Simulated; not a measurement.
The reference is SnSe2 in the CdI2 type structure (space group P-3m1, No. 164; relaxed with PBEsol-D3(BJ) to a = 3.7936 Å, c = 5.7438 Å; layered, stacked along the Cartesian z axis).

Now apply this change: the layers are restacked (two layers a cell, second turned by 180° and shifted by [0, 0], start P6_3/mmc; shifts [u, v] are in units of the layer's in-plane vectors (at 120° in hexagonal layers), while a₁, a₂ are such vectors taken at 60°) and relaxed.

Levels (PAW): PBEsol-D3(BJ) (420 eV, no spin-orbit coupling); r2SCAN (500 eV, scalar-relativistic without spin-orbit coupling); HSE06 (420 eV, no spin-orbit coupling).

At the geometry relaxed with PBEsol-D3(BJ), these levels gave the following band gaps, in shuffled order: (a) 0.28 eV, (b) 0.62 eV, (c) 0.97 eV.

### Question
Match each gap to its level.

### Answer
(a) PBEsol-D3(BJ); (b) r2SCAN; (c) HSE06.

Single points use the geometry relaxed with PBEsol-D3(BJ). HSE06 gaps are upper bounds (no full band path). No phonon test of stability was made. All final runs are without spin polarisation. The zero or small gap of SnSe2 may open or grow at a better level of theory.
